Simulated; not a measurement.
```xyz
24
Lattice="4.7518 0.0000 0.0000 0.0000 4.7518 0.0000 0.0000 0.0000 40.0871" Properties=species:S:1:pos:R:3 pbc="T T T"
Sr     0.0000     0.0000    -0.0510
Te     2.3759     2.3759     0.0529
Sr     2.3759     2.3759     3.3882
Te     0.0000     0.0000     3.3455
Sr     0.0000     0.0000     6.7138
Te     2.3759     2.3759     6.7355
Sr     2.3759     2.3759    10.0954
Te     0.0000     0.0000    10.0738
Sr     0.0000     0.0000    13.4211
Te     2.3759     2.3759    13.4638
Sr     2.3759     2.3759    16.8603
Te     0.0000     0.0000    16.7564
Ba     0.0000     0.0000    20.1877
Se     2.3759     2.3759    20.1164
Ba     2.3759     2.3759    23.4599
Se     0.0000     0.0000    23.4850
Ba     0.0000     0.0000    26.7939
Se     2.3759     2.3759    26.7830
Ba     2.3759     2.3759    30.1025
Se     0.0000     0.0000    30.1134
Ba     0.0000     0.0000    33.4365
Se     2.3759     2.3759    33.4114
Ba     2.3759     2.3759    36.7087
Se     0.0000     0.0000    36.7800
```

Level of theory: PBE (plane waves to 420 eV, PAW). Spin–orbit coupling is left out; with elements this heavy it can move edges by tenths of an eV. Its k-point mesh 5×5×1, Fermi–Dirac width 0.01 eV.

Task: This cell holds two materials in layers. Name them, and give its gap.

Result: A (001) superlattice of 6 layers of SrTe and 6 of BaSe (both in the rock salt type), in-plane lattice that of SrTe; the cell holds Sr6Te6Ba6Se6.
The strain of bulk BaSe held on this lattice, in plane and along the normal comes out as +0.94 %, then -0.34 % and the PBE gap of the superlattice over the mesh and listed points off it is 1.46 eV. The band offsets comes out as not given, since the middle of a layer isn't like its bulk (the averaged potential bends, or planes rumple or pair).
